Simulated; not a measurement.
Impurities on the Ga site of spinel ZnGa2O4. Levels are judged against the host's PBE gap of 2.33 eV, which is well below the real gap, so levels that PBE puts in the conduction band may lie in the real gap. Formation energies aren't given (–). "Not settled" covers levels within 0.1 eV of a band edge and carriers that are partly localised.

Computed with PBE, PAW (plane waves to 420 eV). Details: 56-site cell; 2×2×2 Γ-centred k-points; charged states image-corrected; no spin–orbit coupling; no Hubbard U; corrections pass 1 eV, so highly charged states may be off by several tenths; flagged in the runs: for some of the defects a doubtful potential alignment, a host whose relaxation on this sampling wasn't shown to rest.

```csv
impurity,neighbours in the neutral state (Å),moment (μB),E_f of the neutral state (eV; limit and bounding phases),levels above the VBM (eV)
Zr,"O 2.09, O 2.09, O 2.10, O 2.10, O 2.10, O 2.10",quenched,–,shallow donor
Cr,"O 2.01, O 2.01, O 2.01, O 2.01, O 2.01, O 2.01",3.0,–,(+/0) 1.00
In,"O 2.16, O 2.16, O 2.16, O 2.16, O 2.16, O 2.16",not spin-polarised,–,none in the gap
Y,"O 2.21, O 2.21, O 2.21, O 2.21, O 2.21, O 2.21",not spin-polarised,–,none in the gap
Ta,"O 2.03, O 2.03, O 2.03, O 2.03, O 2.03, O 2.03",not spin-polarised,–,not settled
```

Deep levels: Cr. Shallow donors: Zr. Shallow acceptors: none. No level in the gap: In, Y. Not decided here: Ta.
